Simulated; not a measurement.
A structure of (Ga,In)2O3 alloy cell GaIn3O6 (kappa-alumina start) off equilibrium:

```yaml
crystal:
  lattice:
    - [5.50717, -0.01428, 0.00659]
    - [-0.02458, 9.45900, 0.00212]
    - [0.01219, 0.00231, 10.08943]
  atoms:
    - { symbol: In, position: [0.69944, 0.15113, 0.20014] }
    - { symbol: In, position: [0.30546, 0.83924, 0.70261] }
    - { symbol: In, position: [0.80679, 0.62701, 0.70882] }
    - { symbol: In, position: [0.21834, 0.36719, 0.20504] }
    - { symbol: In, position: [0.68028, 0.83179, 0.01639] }
    - { symbol: In, position: [0.30796, 0.16486, 0.52383] }
    - { symbol: In, position: [0.81259, 0.34008, 0.51720] }
    - { symbol: Ga, position: [0.18846, 0.65785, 0.01923] }
    - { symbol: In, position: [0.18233, 0.03455, 0.99969] }
    - { symbol: In, position: [0.81454, 0.97039, 0.50777] }
    - { symbol: Ga, position: [0.31130, 0.53336, 0.50041] }
    - { symbol: Ga, position: [0.70262, 0.46670, 0.99352] }
    - { symbol: In, position: [0.68894, 0.16744, 0.79224] }
    - { symbol: In, position: [0.30168, 0.83897, 0.29048] }
    - { symbol: In, position: [0.80284, 0.64690, 0.28799] }
    - { symbol: Ga, position: [0.21919, 0.36828, 0.80573] }
    - { symbol: O, position: [0.97983, 0.51592, 0.12759] }
    - { symbol: O, position: [0.05794, 0.47590, 0.64456] }
    - { symbol: O, position: [0.51047, 0.01094, 0.64655] }
    - { symbol: O, position: [0.47575, 0.98863, 0.13674] }
    - { symbol: O, position: [0.32259, 0.82721, 0.91082] }
    - { symbol: O, position: [0.64410, 0.16462, 0.40383] }
    - { symbol: O, position: [0.16685, 0.35506, 0.41192] }
    - { symbol: O, position: [0.85067, 0.64640, 0.91583] }
    - { symbol: O, position: [0.01857, 0.80648, 0.13229] }
    - { symbol: O, position: [0.95488, 0.16245, 0.62592] }
    - { symbol: O, position: [0.47773, 0.32242, 0.65631] }
    - { symbol: O, position: [0.48432, 0.67910, 0.13898] }
    - { symbol: O, position: [0.45859, 0.65058, 0.63833] }
    - { symbol: O, position: [0.56758, 0.34627, 0.13108] }
    - { symbol: O, position: [0.05734, 0.17548, 0.15233] }
    - { symbol: O, position: [0.94762, 0.82258, 0.65518] }
    - { symbol: O, position: [0.33660, 0.19361, 0.87870] }
    - { symbol: O, position: [0.64899, 0.82747, 0.37602] }
    - { symbol: O, position: [0.14053, 0.65818, 0.39065] }
    - { symbol: O, position: [0.88111, 0.35092, 0.87319] }
    - { symbol: O, position: [0.61960, 0.49773, 0.41600] }
    - { symbol: O, position: [0.37056, 0.50805, 0.91986] }
    - { symbol: O, position: [0.83345, 0.00906, 0.91943] }
    - { symbol: O, position: [0.15154, 0.99919, 0.41120] }
```

Method: PBE (plane waves to 420 eV, PAW). Spin–orbit coupling is left out. Its k-point mesh 5×3×3, Fermi–Dirac width 0.01 eV.

**Question.** What forces act on the atoms (eV/Å, in the order given), and what is the pressure?

**Answer.** 
```
atom      Fx      Fy      Fz
----  ------  ------  ------
In1    0.081   0.034  -0.129
In2   -0.059  -0.087  -0.091
In3   -0.028   0.067  -0.141
In4    0.085  -0.065  -0.141
In5    0.014   0.087  -0.165
In6   -0.007  -0.161  -0.158
In7   -0.120   0.066  -0.178
Ga8   -0.101   0.028  -0.010
In9   -0.021   0.230   0.077
In10  -0.044  -0.226   0.044
Ga11  -0.003  -0.027   0.194
Ga12   0.052  -0.009   0.150
In13   0.023  -0.177  -0.014
In14   0.062   0.275   0.015
In15  -0.149  -0.150   0.056
Ga16  -0.108   0.061  -0.011
O17    0.059   0.191   0.083
O18   -0.063   0.010   0.069
O19    0.038   0.158  -0.004
O20   -0.035  -0.172   0.016
O21    0.108   0.012   0.045
O22    0.036   0.013   0.132
O23   -0.002  -0.034   0.029
O24   -0.033   0.019  -0.029
O25    0.009  -0.022   0.077
O26    0.071   0.050   0.140
O27    0.161   0.080  -0.130
O28    0.071  -0.147   0.077
O29    0.096   0.025   0.058
O30   -0.183   0.031   0.073
O31   -0.062  -0.099  -0.016
O32   -0.047   0.065  -0.048
O33    0.053  -0.045   0.026
O34    0.078   0.032  -0.010
O35    0.098   0.083  -0.096
O36   -0.177  -0.083   0.011
O37    0.121   0.037  -0.009
O38   -0.051  -0.077  -0.079
O39    0.038   0.065   0.045
O40   -0.061  -0.139   0.041
```

Pressure: -0.45 GPa.
